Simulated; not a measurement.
The parent structure is Mg in the hcp (Mg type) structure (space group P6_3/mmc, No. 194; relaxed with 0.1 eV smearing).

```yaml
crystal:
  lattice:
    - [3.19522, 0.00000, 0.00000]
    - [-1.59761, 2.76714, 0.00000]
    - [0.00000, 0.00000, 5.19658]
  atoms:
    - { symbol: Mg, position: [0.66667, 0.33333, 0.75000] }
    - { symbol: Mg, position: [0.33333, 0.66667, 0.25000] }
```

Cartesian axes are those of the cell as printed.

The values are results of PBE (plane waves to 420 eV, PAW, no spin-orbit coupling), not measurements.

Strains are applied to the cell and any free atomic positions relax.

One change was made to it. Results:

| quantity | base | after |
|---|---|---|
| energy relative to the base (free energy F) | 0 meV/atom | +4.5 meV/atom |
| pressure (mean of the normal stresses, compression positive) | 0.0 GPa | 1.2 GPa |
| shortest interatomic distance | 3.187 Å | 3.123 Å |

Question: Which change produced these results?
(A) uniaxial strain ε_zz = −2.00 %
(B) uniaxial strain ε_zz = −1.00 %
(C) uniaxial strain ε_zz = −3.00 %
(D) uniaxial strain ε_zz = +3.00 %

Answer: C, uniaxial strain ε_zz = −3.00 %. For comparison, the shortest interatomic distance in the other runs: uniaxial strain ε_zz = +3.00 % gives 3.195 Å; uniaxial strain ε_zz = −2.00 % gives 3.144 Å; uniaxial strain ε_zz = −1.00 % gives 3.165 Å.

Stability against distortions was not tested.

The program is a quantum-chemistry and plane-wave code.
